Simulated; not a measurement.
## BeSe: energy against volume

BeSe (zinc blende, F-43m, 16.403 Å³/atom at rest, cube axes along x, y and z) under an equal strain ε along all three axes. LDA in a plane-wave DFT program (PAW, default set), 420 eV, 11×11×11 Γ-centred mesh, Fermi-Dirac smearing 0.05 eV; ions are relaxed within the symmetry of each cell.

Here V stands for volume and E for E less E0.

```
volume (Å³/atom)  E less E0 (meV/atom)  pressure (GPa)
----------------  --------------------  --------------
14.970                               ?               ?
15.438                           16.34            5.71
15.676                            9.05            4.15
15.916                            3.96            2.67
16.158                            0.97            1.29
16.403                            0.00           -0.01
16.650                            0.96           -1.23
16.900                            3.78           -2.37
17.152                            8.37           -3.44
17.407                           14.65           -4.45
```

The 9 complete rows are fitted with the third-order Birch-Murnaghan form, a cubic in V^(-2/3), E against V. With u = V^(-2/3) - 0.155, the rows have u = 0.006289, 0.004653, 0.003044, 0.001462, -0.000100, -0.001636, -0.003152, -0.004643, -0.006115. Least squares gives E = 0.006 + 74.0·u + 402591·u² - 206658·u³. Residuals (row less fit): -0.003, 0.004, 0.004, -0.004, -0.003, -0.003, 0.001, 0.008, -0.005; standard error 0.006 (degrees of freedom: 5). Its minimum lies at u = -0.000092, so V0 = (0.154908)^(-3/2) = 16.40. There d²E/du² = 805300 and d³E/du³ = -1240000, so B0 = (4/9) × 16.40^(-7/3) × 805300 × 0.160218 = 83.9 GPa (the last factor turns the table's units into GPa).

Q: Estimate the missing E (V = 14.970); what did the run itself give?

A: u = 0.009634, so E = 0.006 + 74.0 × 0.009634 + 402591 × 0.009634² - 206658 × 0.009634³ = 37.900 meV/atom. The calculation gives 37.92 meV/atom, 0.020 meV/atom above the prediction (0.1 % of the range of E in the table). The row lies outside the fitted rows, so this is an extrapolation. The fitted rows scatter only by rounding.

Other structures, which can take over under pressure, weren't tried. Rows are the converged runs of the series near zero and its far end; series whose fitted rows scatter by over a few per cent of the range, as at a crossing or softening among them, aren't shown in this form.
